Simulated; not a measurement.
Start of a relaxation of rock-salt TaC (1 1 1) on wurtzite GaN (1 0 0) (film strained to the substrate, started from cuts of the bulks and a machine-learned relaxation; slabs Ga10N10 and C8Ta8, which can lie off the formulas), prepared with a machine-learned potential:

```yaml
crystal:
  lattice:
    - [5.24310, 0.00000, -0.02218]
    - [0.00000, 3.21848, -0.02270]
    - [2.06972, -1.53093, 25.41335]
  atoms:
    - { symbol: Ga, position: [0.45172, 0.29582, 0.03872] }
    - { symbol: Ga, position: [0.92918, 0.30850, 0.11067] }
    - { symbol: N, position: [0.82721, 0.28896, 0.03971] }
    - { symbol: N, position: [0.30426, 0.30983, 0.11426] }
    - { symbol: Ga, position: [0.42142, 0.82764, 0.14860] }
    - { symbol: Ga, position: [0.89682, 0.86336, 0.22169] }
    - { symbol: N, position: [0.79713, 0.82856, 0.14912] }
    - { symbol: N, position: [0.27185, 0.86315, 0.22188] }
    - { symbol: Ga, position: [0.38341, 0.38233, 0.25800] }
    - { symbol: Ga, position: [0.85704, 0.42542, 0.33078] }
    - { symbol: N, position: [0.75904, 0.38266, 0.25786] }
    - { symbol: N, position: [0.23257, 0.42605, 0.33108] }
    - { symbol: Ga, position: [0.34497, 0.94576, 0.36675] }
    - { symbol: Ga, position: [0.81724, 0.99367, 0.44047] }
    - { symbol: N, position: [0.71957, 0.94592, 0.36755] }
    - { symbol: N, position: [0.19336, 0.99494, 0.44023] }
    - { symbol: Ga, position: [0.30650, 0.51482, 0.47553] }
    - { symbol: Ga, position: [0.75714, 0.58134, 0.55192] }
    - { symbol: N, position: [0.67822, 0.51439, 0.47682] }
    - { symbol: N, position: [0.14231, 0.58411, 0.54624] }
    - { symbol: C, position: [0.64660, 0.10956, 0.59749] }
    - { symbol: C, position: [0.15637, 0.62750, 0.59563] }
    - { symbol: C, position: [0.28205, 0.17649, 0.70137] }
    - { symbol: C, position: [0.78399, 0.68048, 0.70091] }
    - { symbol: C, position: [0.91891, 0.23829, 0.80569] }
    - { symbol: C, position: [0.41851, 0.74011, 0.80567] }
    - { symbol: C, position: [0.56121, 0.28896, 0.90988] }
    - { symbol: C, position: [0.05284, 0.79485, 0.91154] }
    - { symbol: Ta, position: [0.46570, 0.64487, 0.64863] }
    - { symbol: Ta, position: [0.96405, 0.15086, 0.65114] }
    - { symbol: Ta, position: [0.10140, 0.70944, 0.75274] }
    - { symbol: Ta, position: [0.60125, 0.21048, 0.75220] }
    - { symbol: Ta, position: [0.73815, 0.76596, 0.85682] }
    - { symbol: Ta, position: [0.23720, 0.26818, 0.85688] }
    - { symbol: Ta, position: [0.38117, 0.81064, 0.95431] }
    - { symbol: Ta, position: [0.88128, 0.31641, 0.96092] }
```

Computed with PBE (plane waves to 420 eV, PAW). No spin–orbit coupling; the runs are not spin-polarised. Its k-point mesh 6×10×1, Fermi–Dirac width 0.05 eV.

Held fixed: cell quantities a, b, gamma; free forces relaxed under 0.04 eV/Å.

### Question
What does it relax into, and how much energy is released?

### Answer
The energy falls by 0.837 eV, and the end has space group Cm.

```yaml
crystal:
  lattice:
    - [5.24312, 0.00003, -0.01725]
    - [0.00002, 3.21852, -0.01641]
    - [2.09387, -1.48082, 25.47665]
  atoms:
    - { symbol: Ga, position: [0.43249, 0.31507, 0.03919] }
    - { symbol: Ga, position: [0.92215, 0.35034, 0.10987] }
    - { symbol: N, position: [0.82935, 0.31493, 0.03890] }
    - { symbol: N, position: [0.29771, 0.35168, 0.11246] }
    - { symbol: Ga, position: [0.41130, 0.86923, 0.14758] }
    - { symbol: Ga, position: [0.88314, 0.90538, 0.21997] }
    - { symbol: N, position: [0.78671, 0.86916, 0.14745] }
    - { symbol: N, position: [0.25941, 0.90580, 0.22083] }
    - { symbol: Ga, position: [0.36941, 0.42372, 0.25665] }
    - { symbol: Ga, position: [0.84176, 0.46024, 0.32971] }
    - { symbol: N, position: [0.74596, 0.42396, 0.25711] }
    - { symbol: N, position: [0.21842, 0.46035, 0.32997] }
    - { symbol: Ga, position: [0.32841, 0.97823, 0.36573] }
    - { symbol: Ga, position: [0.80096, 0.01519, 0.43964] }
    - { symbol: N, position: [0.70475, 0.97884, 0.36686] }
    - { symbol: N, position: [0.17690, 0.01490, 0.43906] }
    - { symbol: Ga, position: [0.29204, 0.53233, 0.47392] }
    - { symbol: Ga, position: [0.74363, 0.57058, 0.55024] }
    - { symbol: N, position: [0.66251, 0.53361, 0.47648] }
    - { symbol: N, position: [0.12884, 0.56805, 0.54529] }
    - { symbol: C, position: [0.69660, 0.09533, 0.59978] }
    - { symbol: C, position: [0.21507, 0.59069, 0.59030] }
    - { symbol: C, position: [0.29866, 0.14719, 0.70348] }
    - { symbol: C, position: [0.79548, 0.64736, 0.70379] }
    - { symbol: C, position: [0.93383, 0.19866, 0.80640] }
    - { symbol: C, position: [0.43230, 0.69884, 0.80681] }
    - { symbol: C, position: [0.57188, 0.25022, 0.90953] }
    - { symbol: C, position: [0.06237, 0.75097, 0.91096] }
    - { symbol: Ta, position: [0.47085, 0.61994, 0.64891] }
    - { symbol: Ta, position: [0.96326, 0.12466, 0.65847] }
    - { symbol: Ta, position: [0.12415, 0.67286, 0.75482] }
    - { symbol: Ta, position: [0.61986, 0.17255, 0.75427] }
    - { symbol: Ta, position: [0.74825, 0.72491, 0.85890] }
    - { symbol: Ta, position: [0.24507, 0.22499, 0.85903] }
    - { symbol: Ta, position: [0.38719, 0.77187, 0.95283] }
    - { symbol: Ta, position: [0.88100, 0.27770, 0.96445] }
```
